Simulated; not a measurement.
## Pulling apart antifluorite Mg2Si on a (111) plane

A periodic column of 12 atoms of antifluorite Mg2Si on a (111) plane, 14.7 Å high with a cross-section of 17.53 Å², is opened rigidly by δ between two planes (Mg and Mg) that lie 1.84 Å apart in the crystal; no atom relaxes. E is the energy per area over the closed crystal. It reaches 1.28 J/m² at δ = 3.5 Å and 1.303 J/m² at 7 Å, which is taken as W, the work of separation into unrelaxed faces. Rose's binding relation, made for metals, has E = W·[1 - (1 + t)·exp(-t)] with t = δ/λ, so each row gives a t, and t should be a line through zero in δ. At large t a small error in W moves t much: 1 % in W is about 0.05 at t = 3. These are PBE (plane waves to 420 eV, PAW) values and carry that method's errors. All rows share a 7×7×2 k mesh and Fermi-Dirac smearing of 0.05 eV (energies taken to zero smearing), without spin polarisation or spin-orbit coupling.

```csv
δ (Å),t,E (J/m²)
0.30,0.54,0.135
0.45,0.81,0.253
0.60,1.07,0.380
0.80,1.42,0.542
1.00,1.77,0.688
1.70,?,?
```

### Question
Fit t against δ with a straight line, and predict the withheld value at δ = 1.70.

### Answer
With u = δ - 0.63, the rows have u = -0.33000, -0.18000, -0.03000, 0.17000, 0.37000. Means: u 0, t 1.122. About the means, the sum of products is 0.54020 and the sum of squares of u is 0.30800; the slope is their ratio. Least squares gives t = 1.122 + 1.754·u. Residuals (row less fit): -0.003, 0.004, 0.001, 0.000, -0.001; standard error 0.003 (degrees of freedom: 3). The slope gives λ = 0.57 Å, and the line's value at δ = 0 is 0.02, where the relation has zero. The relation's largest opening stress is W/(e·λ) = 1.303/(2.718 × 0.57) × 10 = 8 GPa; the steepest step between computed openings has 8 GPa. At the withheld row, u = 1.07000, so t = 1.122 + 1.754 × 1.07000 = 2.999. The calculation gives 2.96, 0.039 below the prediction (1.6 % of the range of t in the table). The row lies outside the fitted rows, so this is an extrapolation.

 Openings of 0.15, 1.3, 2.2 and 2.8 Å were run too and aren't shown. Only series are tabulated where E rises all the way to W of 0.6 J/m² or more and the shown t lie near a line through zero, so the table doesn't show how often the relation holds.

In energy, the predicted t means E = 1.303 × [1 - (1 + 3.00)·exp(-3.00)] = 1.04 J/m², against 1.03 J/m² from the run.

Each row is one calculation, so residuals can be the form's limits or numerical noise.
